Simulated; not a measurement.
A 107-atom cell of Al vacancy + Si on the Al site in fcc Al, charge 0, off equilibrium (a step of a relaxation). Method: PBE, PAW (plane waves to 420 eV). 4×4×4 shifted k-points, no spin polarisation. The relaxation began from host sites. No random moves were made, so the site's symmetry is held.

```
107
Lattice="12.126 0.000 0.000 0.000 12.126 0.000 0.000 0.000 12.126" Properties=species:S:1:pos:R:3 pbc="T T T"
Si     0.000     2.021     2.021
Al     2.021     0.000     2.021
Al     2.021     2.021     0.000
Al     0.000     0.000     4.042
Al     0.000     2.021     6.063
Al     2.021     0.000     6.063
Al     2.021     2.021     4.042
Al     0.000     0.000     8.084
Al     0.000     2.021    10.105
Al     2.021     0.000    10.105
Al     2.021     2.021     8.084
Al     0.000     4.042     0.000
Al     0.000     6.063     2.021
Al     2.021     4.042     2.021
Al     2.021     6.063     0.000
Al     0.000     4.042     4.042
Al     0.000     6.063     6.063
Al     2.021     4.042     6.063
Al     2.021     6.063     4.042
Al     0.000     4.042     8.084
Al     0.000     6.063    10.105
Al     2.021     4.042    10.105
Al     2.021     6.063     8.084
Al     0.000     8.084     0.000
Al     0.000    10.105     2.021
Al     2.021     8.084     2.021
Al     2.021    10.105     0.000
Al     0.000     8.084     4.042
Al     0.000    10.105     6.063
Al     2.021     8.084     6.063
Al     2.021    10.105     4.042
Al     0.000     8.084     8.084
Al     0.000    10.105    10.105
Al     2.021     8.084    10.105
Al     2.021    10.105     8.084
Al     4.042     0.000     0.000
Al     4.042     2.021     2.021
Al     6.063     0.000     2.021
Al     6.063     2.021     0.000
Al     4.042     0.000     4.042
Al     4.042     2.021     6.063
Al     6.063     0.000     6.063
Al     6.063     2.021     4.042
Al     4.042     0.000     8.084
Al     4.042     2.021    10.105
Al     6.063     0.000    10.105
Al     6.063     2.021     8.084
Al     4.042     4.042     0.000
Al     4.042     6.063     2.021
Al     6.063     4.042     2.021
Al     6.063     6.063     0.000
Al     4.042     4.042     4.042
Al     4.042     6.063     6.063
Al     6.063     4.042     6.063
Al     6.063     6.063     4.042
Al     4.042     4.042     8.084
Al     4.042     6.063    10.105
Al     6.063     4.042    10.105
Al     6.063     6.063     8.084
Al     4.042     8.084     0.000
Al     4.042    10.105     2.021
Al     6.063     8.084     2.021
Al     6.063    10.105     0.000
Al     4.042     8.084     4.042
Al     4.042    10.105     6.063
Al     6.063     8.084     6.063
Al     6.063    10.105     4.042
Al     4.042     8.084     8.084
Al     4.042    10.105    10.105
Al     6.063     8.084    10.105
Al     6.063    10.105     8.084
Al     8.084     0.000     0.000
Al     8.084     2.021     2.021
Al    10.105     0.000     2.021
Al    10.105     2.021     0.000
Al     8.084     0.000     4.042
Al     8.084     2.021     6.063
Al    10.105     0.000     6.063
Al    10.105     2.021     4.042
Al     8.084     0.000     8.084
Al     8.084     2.021    10.105
Al    10.105     0.000    10.105
Al    10.105     2.021     8.084
Al     8.084     4.042     0.000
Al     8.084     6.063     2.021
Al    10.105     4.042     2.021
Al    10.105     6.063     0.000
Al     8.084     4.042     4.042
Al     8.084     6.063     6.063
Al    10.105     4.042     6.063
Al    10.105     6.063     4.042
Al     8.084     4.042     8.084
Al     8.084     6.063    10.105
Al    10.105     4.042    10.105
Al    10.105     6.063     8.084
Al     8.084     8.084     0.000
Al     8.084    10.105     2.021
Al    10.105     8.084     2.021
Al    10.105    10.105     0.000
Al     8.084     8.084     4.042
Al     8.084    10.105     6.063
Al    10.105     8.084     6.063
Al    10.105    10.105     4.042
Al     8.084     8.084     8.084
Al     8.084    10.105    10.105
Al    10.105     8.084    10.105
Al    10.105    10.105     8.084
```

**Question.** Which atoms (counted from 1) feel the largest forces, and how much energy is released by the end of this relaxation?

**Answer.** 
```
atom     Fx     Fy     Fz  size (eV/Å)
----  -----  -----  -----  -----------
Al2   -0.25   0.07  -0.16         0.31
Al3   -0.25  -0.16   0.07         0.31
Al74   0.25   0.07  -0.16         0.31
Al75   0.25  -0.16   0.07         0.31
```
Relaxation lowers the energy by 0.12 eV.
